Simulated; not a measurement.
System: zinc-blende NaF (model structure). Method: rVV10 (plane waves, PAW).

Numerical settings: plane-wave cutoff 500 eV, 10×10×10 k mesh, gaussian smearing 0.02 eV, scalar-relativistic PAW data made under PBE.

Cell (relaxed at this level):

```
CELL_PARAMETERS angstrom
      0.00000     2.54697     2.54697
      2.54697     0.00000     2.54697
      2.54697     2.54697     0.00000
ATOMIC_POSITIONS crystal
  Na 0.00000 0.00000 0.00000
  F  0.25000 0.25000 0.25000
```

Problem. Predict the band gap.

Solution. 
band gap: 5.20 eV (on the SCF k mesh)

Note: the cell keeps the symmetry of its start, so it can be a saddle point.

Static lattice: no zero-point or thermal effects.

It cost around 11 core-seconds (rough) of CPU time.

A model structure was made by putting elements into a prototype or built by hand; it is no filed structure, need not be a known phase, and can be a saddle point held by its symmetry.
